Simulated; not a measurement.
## Bi2Se3, alloy series

The reference is Bi2Se3 in the Bi2Te3 type structure (space group R-3m, No. 166; a = 4.145 Å, c = 29.266 Å (hexagonal axes)).

The other end (x = 1) is Bi$_{2}$Te$_{3}$ (space group R-3m, No. 166): 35.00 Å³/atom, gap 0.68 eV.

Te replaces a fraction x of Se; each row is one arrangement (x, atoms in the cell, starting space group or random), fully relaxed.

The values are results of r2SCAN+rVV10/PAW, no SOC, not measurements.

Notes on the quantities. deviation of the volume from the linear: Vegard-type) interpolation; bowing parameter b of this ordering: Eg = [1−x] Eg[0] + x Eg[1] − b x [1−x].

```tsv
case	deviation of the volume from the linear	density	bowing parameter b of this ordering	shortest interatomic distance
base	–	7.49 g/cm³	–	2.853 Å
x(Te) = 0.333, 10 atoms, C2/m	+0.3 %	7.51 g/cm³	0.3 eV	2.841 Å
x(Te) = 0.5, 10 atoms, Pm	?	7.54 g/cm³	0.3 eV	?
x(Te) = 0.5, 10 atoms, Cm	+0.2 %	7.54 g/cm³	0.6 eV	2.850 Å
```

**Question.** Fill in the withheld entries from the trend.

**Answer.** 
- x(Te) = 0.5, 10 atoms, Pm, deviation of the volume from the linear: +0.1 %
- x(Te) = 0.5, 10 atoms, Pm, shortest interatomic distance: 2.847 Å

Each cell is one ordered arrangement of few atoms, which overstates ordering effects compared with a random alloy. Spin-orbit coupling, missing from the scalar runs, can matter with Bi and Te. No phonon test of stability was made.
